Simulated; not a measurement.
Here is the system:

```
CELL_PARAMETERS angstrom
     -0.05229     3.25494     3.26908
      3.25494    -0.05229     3.26908
      3.20265     3.20265     0.00000
ATOMIC_POSITIONS crystal
  Te 0.00000 0.00000 0.00000
  Pb 0.50000 0.50000 0.50000
```

Level of theory: r2SCAN with spin-orbit coupling, rigid bands (plane waves, PAW). Condition of this run: uniaxial stress along [110] of 1 GPa (compression positive) (the target of the relaxation). How the cell was made: cell and atoms relaxed with r2SCAN, then loaded as said.

### Question
Is this a good metal at this level?

### Answer
No. No gap is resolved, and few carriers conduct, as in a semimetal or a zero-gap semiconductor. N(E_F) = 0.0035 states/eV a cell at 300 K and the Drude plasma energy along x and y is 0.199 eV, far under that of a simple or noble metal, which is several eV or more. Real PbTe, unstressed, is a narrow-gap semiconductor.
